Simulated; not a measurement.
## A computed series for Nb: response to strain

Take Nb in the bcc (W type) structure (space group Im-3m, No. 229; a = 3.304 Å; relaxed with 0.1 eV smearing) as the base. Axes: x, y, z lie along the cube axes.

Strains are applied to the cell and any free atomic positions relax; under biaxial strain the out-of-plane vector relaxes too.

Calculations: r2SCAN (PAW; 500 eV plane waves; without spin-orbit coupling).

Candidates:
(a) biaxial strain +2.00 %, plane normal [001], relaxed out of plane
(b) biaxial strain +0.50 %, plane normal [001], relaxed out of plane
(c) biaxial strain +2.50 %, plane normal [001], relaxed out of plane

### Question
Order them by out-of-plane strain, lowest first.

### Answer
(c) biaxial strain +2.50 %, plane normal [001], relaxed out of plane (-2.89 %), (a) biaxial strain +2.00 %, plane normal [001], relaxed out of plane (-2.28 %), (b) biaxial strain +0.50 %, plane normal [001], relaxed out of plane (-0.55 %)

Stability against distortions was not tested. The final runs are not spin-polarised.
